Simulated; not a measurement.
A structure of theta Al2O3 (1 0 0) on germanium (0 0 1) (film strained to the substrate, faces as cut) off equilibrium:

```xyz
64
Lattice="5.7600 0.0000 0.0176 0.0001 5.7599 -0.0342 2.0173 2.2063 32.9970" Properties=species:S:1:pos:R:3 pbc="T T T"
Ge     5.9043     5.7635     3.3673
Ge     2.8771     2.7344     3.3794
Ge     1.1008     1.7775     1.7766
Ge     5.1253     3.5124     2.6038
Ge     2.9484     5.6944     6.4024
Ge     5.8271     2.8153     6.2289
Ge     4.3268     1.2795     4.8789
Ge     1.5995     4.3136     4.8519
Ge     5.8340     5.7110     9.1916
Ge     2.9364     2.8127     9.2009
Ge     1.4701     1.4141     7.7500
Ge     4.4125     4.2303     7.7611
Ge     2.9603     5.6921    12.0865
Ge     5.7855     2.8698    12.0696
Ge     4.3663     1.3750    10.6504
Ge     1.5144     4.2835    10.6228
Ge     5.8968     5.7893    14.9715
Ge     2.8786     2.7649    14.9780
Ge     1.4798     1.4192    13.4335
Ge     4.3816     4.2786    13.6075
Ge     3.6516     5.0197    17.2340
Ge     5.3927     3.2935    18.0777
Ge     4.4367     1.4974    16.4844
Ge     1.4149     4.2323    16.4485
Al     7.1045     7.0782    30.3860
Al     7.1021     4.1983    30.3955
Al     2.7511     2.7128    22.3317
Al     2.7513     5.5941    22.3075
Al     4.2137     2.7626    30.9507
Al     4.2143     5.6399    30.9265
Al     5.6413     7.0319    21.7640
Al     5.6410     4.1462    21.7638
O      5.4695     7.0819    31.1835
O      5.4687     4.2035    31.1947
O      4.3855     2.7041    21.5433
O      4.3854     5.5918    21.5110
O      2.9667     7.0821    31.1922
O      2.9659     4.2046    31.1937
O      6.8924     2.7047    21.5260
O      6.8916     5.5917    21.4991
O      2.7350     7.0370    23.3420
O      2.7352     4.1622    23.3566
O      7.1204     2.7496    29.3708
O      7.1202     5.6348    29.3533
Al     5.6247     2.7288    24.6243
Al     5.6248     5.6049    24.6101
Al     4.2370     7.0660    28.0787
Al     4.2361     4.1843    28.0990
Al     2.8091     7.0500    25.2359
Al     2.8077     4.1707    25.2516
Al     7.0537     2.7417    27.4701
Al     7.0530     5.6222    27.4525
O      4.0223     2.7317    25.3846
O      4.0227     5.6101    25.3707
O      5.8400     7.0618    27.3228
O      5.8398     4.1809    27.3437
O      7.2184     2.7333    25.4804
O      7.2184     5.6100    25.4660
O      2.6407     7.0617    27.2304
O      2.6403     4.1796    27.2504
O      4.2006     2.7495    29.1109
O      4.2008     5.6326    29.0905
O      5.6611     7.0394    23.6014
O      5.6607     4.1624    23.6114
```

Method: PBE (plane waves to 420 eV, PAW). Spin–orbit coupling is left out; the runs are not spin-polarised. Its k-point mesh 4×4×1, Fermi–Dirac width 0.05 eV.

Question: What forces act on the atoms (eV/Å, in the order given), and what is the pressure?

Answer: 
```
atom      Fx      Fy      Fz
----  ------  ------  ------
Ge1    0.003  -0.006   0.028
Ge2    0.008  -0.002   0.033
Ge3    0.013  -0.026  -0.007
Ge4   -0.012   0.017   0.017
Ge5   -0.031   0.031  -0.001
Ge6    0.003   0.000  -0.009
Ge7    0.037   0.007  -0.017
Ge8   -0.009  -0.036  -0.016
Ge9   -0.004   0.007  -0.003
Ge10  -0.004   0.005  -0.003
Ge11  -0.002   0.004  -0.005
Ge12   0.027  -0.023  -0.008
Ge13   0.007  -0.003   0.016
Ge14  -0.002   0.004   0.020
Ge15   0.012   0.005   0.010
Ge16   0.000  -0.008   0.010
Ge17   0.007  -0.005  -0.017
Ge18   0.006   0.000  -0.011
Ge19  -0.004   0.005   0.012
Ge20   0.000   0.004   0.017
Ge21  -0.016   0.017   0.014
Ge22   0.005   0.014  -0.025
Ge23   0.000   0.016  -0.001
Ge24  -0.003   0.004  -0.004
Al25  -0.003   0.005   0.015
Al26   0.002   0.000   0.014
Al27  -0.009  -0.009  -0.003
Al28  -0.009   0.002  -0.015
Al29   0.001  -0.019   0.000
Al30   0.003   0.030   0.011
Al31   0.018  -0.039   0.000
Al32   0.017   0.037   0.018
O33   -0.019   0.000  -0.005
O34   -0.005   0.002  -0.004
O35    0.005   0.012  -0.002
O36    0.028  -0.025  -0.015
O37    0.009  -0.002  -0.003
O38   -0.001   0.006  -0.017
O39   -0.011   0.012   0.007
O40   -0.035  -0.028  -0.008
O41    0.005   0.007  -0.002
O42    0.005  -0.012  -0.006
O43   -0.003   0.014  -0.009
O44   -0.003  -0.012  -0.017
Al45  -0.003  -0.001  -0.001
Al46  -0.004   0.000   0.001
Al47   0.007   0.002   0.029
Al48   0.004  -0.002   0.031
Al49  -0.031  -0.003   0.042
Al50  -0.023  -0.001   0.056
Al51   0.009   0.003   0.047
Al52   0.014   0.000   0.056
O53   -0.036   0.001  -0.010
O54   -0.037   0.000  -0.010
O55    0.012  -0.003  -0.021
O56    0.012  -0.001  -0.019
O57    0.075  -0.013  -0.025
O58    0.075   0.002  -0.029
O59   -0.047  -0.002  -0.047
O60   -0.050   0.010  -0.052
O61    0.000   0.008  -0.016
O62   -0.001  -0.006  -0.017
O63   -0.005   0.003  -0.001
O64   -0.006  -0.009  -0.024
```

Pressure: -1.15 GPa.
